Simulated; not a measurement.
Cell and atoms of amorphous Si₃₀N₄₀: The frame is taken from the quench, at a set temperature of 300 K (mean kinetic temperature of the stretch 344 K), run with the CHGNet potential and a short-range wall. N atoms were pushed apart under 1.9 Å during the dynamics, to hinder bonds among them. The volume is set by the preparation, not predicted. It is a model cell: composition and starting density were chosen by hand, and all elements were melted together. The stretch lasted under a few ps.

```xyz
70
Lattice="9.4549 0.0000 0.0000 0.0000 9.4549 0.0000 0.0000 0.0000 9.4549" Properties=species:S:1:pos:R:3 pbc="T T T"
Si     8.5040     7.4784     1.7206
Si     5.4380     7.5757     4.7054
Si     1.5981     6.8811     3.0004
Si     7.7864     5.0855     6.0868
Si     4.5080     1.9066     1.3704
Si     1.1951     2.0860     5.3400
Si     2.5510     9.1214     0.9261
Si     0.9843     6.7360     6.0053
Si     5.7884     6.7345     7.7480
Si     7.6629     0.5229     4.9593
Si     3.4686     2.8137     6.5477
Si     8.2611     7.3437     4.0878
Si     0.7762     4.0427     7.5735
Si     7.9923     2.0633     6.9805
Si     3.6166     6.9595     0.2812
Si     4.6922     0.2768     8.4246
Si     1.1311     5.2220     0.6606
Si     3.9471     4.5259     8.9313
Si     0.6188     9.2603     7.3295
Si     6.6191     5.2753     3.3406
Si     1.6500     2.4497     0.6172
Si     3.7847     0.9265     3.6305
Si     9.1021     0.8979     0.5107
Si     6.5019     2.6609     4.0320
Si     8.8667     2.7479     2.9456
Si     8.7917     6.5720     8.2869
Si     4.6704     5.0254     5.5040
Si     7.4733     9.1357     8.8061
Si     2.0562     4.5221     3.9741
Si     3.1808     0.0113     5.8499
N      9.2777     0.9542     6.1664
N      0.6913     5.7314     7.4110
N      3.3643     3.0864     0.5467
N      1.9328     6.1665     4.6678
N      1.7917     8.2737     6.5047
N      2.6107     5.6598     9.2538
N      8.7673     6.3752     5.3125
N      4.9944     2.1223     3.2228
N      1.2893     0.5844     9.2420
N      3.5480     8.5745     9.1388
N      8.8347     8.2673     7.8556
N      0.2913     1.9981     1.6164
N      3.8433     1.0280     7.0908
N      6.0219     8.4863     8.1829
N      7.4160     6.6397     2.7504
N      5.3773     1.1386     0.2166
N      0.8484     3.7686     9.3119
N      6.7190     1.6844     5.8181
N      8.6759     3.6570     6.7061
N      3.0877     0.8737     2.0644
N      1.7351     2.8373     6.8273
N      3.4526     3.8827     5.0241
N      8.0486     9.0003     0.9817
N      1.4833     5.1673     2.3956
N      7.3650     5.9546     7.5422
N      7.9189     1.5165     3.6005
N      6.4308     4.4652     4.9790
N      5.1086     6.0321     3.8257
N      0.1610     7.9101     3.0400
N      2.5218     1.1787     4.8202
N      9.1398     6.3775     0.4946
N      0.7491     3.2141     4.1419
N      5.0183     6.6722     6.2100
N      4.5145     3.9654     7.3109
N      8.0385     1.3184     8.5852
N      4.2658     8.9192     4.6196
N      7.3881     3.6979     2.8512
N      2.6185     7.6169     1.7916
N      7.0019     8.4014     4.7830
N      5.0690     6.0076     9.1967
```

Calculation: PBE, scalar-relativistic without spin-orbit coupling (plane waves to 420 eV, PAW). Sampling: the zone centre alone; Fermi-Dirac width 0.02 eV; no spin polarisation.

### Question
What static pressure (without the ions' kinetic part) does the frame have on this sampling and cutoff?

### Answer
-5.43 GPa

### Question
Give the DFT forces beside those of the CHGNet potential, and the mean absolute difference of the components.

### Answer

```tsv
atom	Fx	Fy	Fz	Fx CHGNet	Fy CHGNet	Fz CHGNet
Si1	0.90	-0.15	-1.64	0.58	-0.04	-1.35
Si2	-2.17	-0.26	0.73	-1.59	-0.17	0.63
Si3	0.38	-0.79	0.06	0.55	-0.82	0.15
Si4	0.29	-0.82	0.93	0.11	-0.67	0.59
Si5	-1.32	0.18	0.37	-1.25	0.17	0.89
Si6	-2.09	0.09	0.61	-1.51	0.08	0.82
Si7	-0.31	0.81	0.72	-0.16	0.60	0.53
Si8	0.51	-0.91	-0.37	0.46	-0.96	-0.55
Si9	1.16	0.90	0.88	0.80	0.62	0.65
Si10	-0.12	0.79	0.24	-0.15	0.89	0.18
Si11	0.50	-0.12	0.54	0.41	0.05	0.82
Si12	-0.28	0.96	-0.15	-0.28	1.11	-0.46
Si13	-1.94	-1.03	0.04	-1.12	-0.72	-0.06
Si14	0.05	0.57	-0.56	0.20	0.06	-0.39
Si15	-0.24	-0.33	0.18	-0.24	-0.08	0.19
Si16	0.84	-1.53	0.99	0.34	-1.44	0.78
Si17	0.63	1.79	0.91	0.63	1.32	0.89
Si18	0.07	0.31	-0.91	0.13	0.11	-0.61
Si19	0.26	-0.04	0.77	0.39	0.32	0.29
Si20	-0.76	-1.13	-0.19	-0.37	-1.24	-0.26
Si21	1.68	0.04	-0.76	0.99	-0.24	-0.80
Si22	0.13	-0.84	0.23	0.17	-0.59	0.42
Si23	-0.33	-0.12	0.00	-0.42	-0.48	-0.34
Si24	1.12	-0.74	0.73	0.69	-0.85	0.44
Si25	1.03	0.07	0.51	0.98	0.08	0.66
Si26	0.92	-0.01	-1.30	0.44	0.27	-1.08
Si27	1.99	1.45	-0.13	1.66	0.66	0.04
Si28	-1.40	-0.76	-1.78	-0.68	-0.67	-1.27
Si29	-1.34	-0.88	0.76	-0.89	-0.49	0.73
Si30	-0.44	-2.63	1.33	-0.51	-1.86	0.91
N31	0.86	0.22	-1.16	0.43	0.11	-1.10
N32	0.00	1.62	-0.42	-0.08	1.34	-0.13
N33	0.46	-0.24	0.59	0.33	0.00	0.53
N34	0.24	0.32	-1.28	-0.01	0.36	-1.29
N35	0.19	1.41	-0.66	0.25	1.27	-0.53
N36	0.01	0.01	0.85	0.21	-0.14	0.62
N37	0.86	-1.39	0.61	0.66	-1.01	0.74
N38	0.22	-0.33	-0.97	0.17	-0.39	-1.02
N39	-0.34	0.52	0.41	-0.35	0.43	0.49
N40	0.46	-0.32	-0.55	0.35	-0.16	-0.29
N41	-1.03	-0.68	0.96	-0.98	-0.42	0.91
N42	-0.34	0.82	1.44	-0.44	0.70	1.10
N43	-0.11	0.41	-0.46	0.20	0.57	-0.45
N44	-0.12	-0.20	-0.77	-0.13	-0.05	-0.69
N45	0.78	0.27	-0.52	0.71	0.18	-0.11
N46	0.49	0.71	0.18	0.53	0.37	-0.15
N47	-0.80	-0.64	-2.11	-1.10	-0.32	-1.46
N48	0.13	0.48	0.39	0.13	0.32	-0.08
N49	-0.56	-0.31	0.97	-0.49	-0.05	0.64
N50	0.50	0.44	-1.50	0.56	0.51	-1.22
N51	0.65	0.16	-0.10	0.60	0.21	-0.26
N52	-0.69	0.48	-0.95	-0.77	0.43	-0.86
N53	0.68	-0.20	-0.13	0.82	0.10	-0.06
N54	0.15	0.63	0.02	0.11	0.84	-0.05
N55	-1.20	0.11	0.56	-0.83	-0.04	0.43
N56	-0.55	-1.53	0.78	-0.57	-1.19	0.71
N57	1.08	-0.94	2.03	0.92	-0.54	1.81
N58	-0.44	1.08	-0.41	-0.81	0.97	-0.21
N59	-0.46	-0.66	0.60	-0.57	-0.71	0.36
N60	-0.59	0.48	-0.28	-0.31	-0.07	-0.41
N61	1.22	-0.59	0.65	1.00	-0.70	0.62
N62	0.12	0.70	-0.96	0.08	0.59	-0.67
N63	-0.45	-0.44	0.17	-0.36	-0.40	0.26
N64	-1.19	0.50	0.76	-0.88	0.48	0.08
N65	0.40	0.28	-0.11	0.48	0.50	0.24
N66	0.14	0.09	-0.68	0.10	0.10	-0.65
N67	-0.62	2.25	-0.60	-0.32	1.42	-0.61
N68	-0.13	-0.44	-0.48	0.27	-0.52	-0.54
N69	1.59	0.07	-0.80	1.14	-0.10	-0.46
N70	-1.34	-0.02	0.16	-1.39	0.02	0.32
```
(forces in eV/Å)
Mean absolute difference 0.203 eV/Å against an r.m.s. DFT component of 0.84 eV/Å.
